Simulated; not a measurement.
Consider a periodic stack without vacuum, hcp Ti (1 0 0) on germanium (0 0 1), 2 Al added to 5 surface sites at each interface (film strained to the substrate, faces as cut): substrate slab Ge60, film Ti48Al4, surface cells [[0, -1], [5, 1]] and [[2, 0], [3, 3]], film strained by -2.0 and +3.2 %, faces Ge/Ge and Ti/Ti as cut (like faces can put a slab off its formula). Its start:

```
CELL_PARAMETERS angstrom
      5.76000     0.00000     0.01819
      8.64000    14.40000     0.03539
      2.29898     0.74964    26.80946
ATOMIC_POSITIONS crystal
  Ge 0.14547 0.98649 0.02618
  Ge 0.27604 0.15688 0.02756
  Ge 0.40225 0.41060 0.04570
  Ge 0.58576 0.52760 0.04897
  Ge 0.88491 0.78728 0.01630
  Ge 0.67075 0.24114 0.99200
  Ge 0.11140 0.32968 0.02305
  Ge 0.16397 0.59400 0.96759
  Ge 0.41794 0.77319 0.00904
  Ge 0.72906 0.92625 0.93147
  Ge 0.50592 0.97194 0.13842
  Ge 0.67785 0.15989 0.13702
  Ge 0.85988 0.35971 0.14943
  Ge 0.03820 0.58443 0.14740
  Ge 0.27697 0.77419 0.13546
  Ge 0.68988 0.05030 0.07513
  Ge 0.80062 0.26260 0.08615
  Ge 0.97897 0.47097 0.10361
  Ge 0.18381 0.67251 0.08554
  Ge 0.47455 0.86559 0.08377
  Ge 0.93355 0.97038 0.24599
  Ge 0.12191 0.16161 0.24998
  Ge 0.31612 0.36157 0.24893
  Ge 0.52074 0.56468 0.24898
  Ge 0.72921 0.77108 0.24815
  Ge 0.06869 0.06579 0.19012
  Ge 0.26575 0.25557 0.19519
  Ge 0.42916 0.46780 0.19710
  Ge 0.61606 0.67703 0.19797
  Ge 0.87291 0.86693 0.19294
  Ge 0.38087 0.96871 0.35783
  Ge 0.54991 0.16899 0.35807
  Ge 0.77871 0.35778 0.35875
  Ge 0.99621 0.55421 0.35378
  Ge 0.20904 0.76177 0.34943
  Ge 0.51428 0.06366 0.30210
  Ge 0.69705 0.26264 0.30315
  Ge 0.89851 0.45823 0.30274
  Ge 0.10558 0.66207 0.30206
  Ge 0.31257 0.87253 0.30073
  Ge 0.85870 0.95814 0.45387
  Ge 0.95739 0.17674 0.47431
  Ge 0.25213 0.34827 0.47076
  Ge 0.40371 0.56941 0.45253
  Ge 0.75163 0.72677 0.46235
  Ge 0.95017 0.07577 0.40761
  Ge 0.14279 0.25931 0.41616
  Ge 0.35639 0.45088 0.41197
  Ge 0.58246 0.66045 0.40505
  Ge 0.79009 0.85117 0.40297
  Ge 0.89590 0.06170 0.60005
  Ge 0.44463 0.06320 0.59776
  Ge 0.70651 0.39391 0.59493
  Ge 0.95455 0.58126 0.52811
  Ge 0.85176 0.78166 0.57673
  Ge 0.40306 0.03547 0.50164
  Ge 0.50064 0.22739 0.54170
  Ge 0.79453 0.46380 0.51251
  Ge 0.30764 0.64452 0.54112
  Ge 0.32579 0.88207 0.48670
  Ti 0.67369 0.24028 0.62666
  Ti 0.17464 0.24010 0.62500
  Ti 0.68671 0.56049 0.60452
  Ti 0.17617 0.56330 0.61312
  Ti 0.37664 0.93037 0.57106
  Ti 0.89930 0.92675 0.55192
  Ti 0.95304 0.40763 0.67436
  Ti 0.44681 0.40265 0.68140
  Ti 0.16898 0.72412 0.64957
  Ti 0.63925 0.73446 0.65591
  Ti 0.13392 0.06789 0.67742
  Ti 0.59656 0.08559 0.68645
  Ti 0.36174 0.25139 0.72295
  Ti 0.89664 0.23186 0.72305
  Ti 0.44148 0.56971 0.70303
  Ti 0.92599 0.57208 0.70448
  Ti 0.13339 0.89784 0.65755
  Ti 0.65141 0.90247 0.65690
  Ti 0.71319 0.39863 0.77007
  Ti 0.18884 0.40614 0.77362
  Ti 0.84622 0.73895 0.74437
  Ti 0.34029 0.73971 0.74498
  Ti 0.83917 0.07225 0.77230
  Ti 0.34355 0.06629 0.77444
  Ti 0.09756 0.23673 0.82032
  Ti 0.58247 0.23978 0.82030
  Ti 0.20138 0.56565 0.79254
  Ti 0.68946 0.56660 0.79562
  Ti 0.84123 0.90783 0.74941
  Ti 0.34327 0.90576 0.74907
  Ti 0.46337 0.40836 0.86034
  Ti 0.97109 0.39826 0.87082
  Ti 0.54519 0.73707 0.83950
  Ti 0.05710 0.73127 0.83605
  Ti 0.53280 0.08285 0.86873
  Ti 0.03091 0.07562 0.86209
  Ti 0.80789 0.24855 0.90348
  Ti 0.29265 0.24537 0.93176
  Ti 0.94997 0.57479 0.88227
  Ti 0.45858 0.56891 0.88723
  Ti 0.54957 0.90706 0.84609
  Ti 0.04440 0.90247 0.84389
  Ti 0.22869 0.42239 0.95497
  Ti 0.70048 0.42232 0.96656
  Ti 0.22340 0.75029 0.93149
  Ti 0.74300 0.75499 0.93055
  Ti 0.21822 0.08273 0.95381
  Ti 0.73410 0.07371 0.96699
  Al 0.22363 0.39946 0.58434
  Al 0.42617 0.76130 0.56643
  Al 0.69439 0.59529 0.97028
  Al 0.22982 0.91737 0.93331
```

The start was prepared with a machine-learned potential, and the result is one local minimum, with the in-plane cell held and forces under 0.04 eV/Å; the film can end far from its bulk form.

Computed with PBE (plane waves to 420 eV, PAW). Scalar-relativistic, without spin–orbit coupling; the runs are not spin-polarised; PBE gaps are too small against experiment. Its k-point mesh 5×2×1, Fermi–Dirac width 0.05 eV.

### Question
Predict the relaxed interface.

### Answer
interface area: 82.9 Å²
period: 27.40 Å
gaps between the outermost planes at the two interfaces: -1.06 and -0.81 Å
Ge–Ti contacts across the interfaces within 1.22 times the sum of covalent radii: 75, mean 2.79 Å
Al–Ge contacts across the interfaces within 1.22 times the sum of covalent radii: 12, mean 2.74 Å
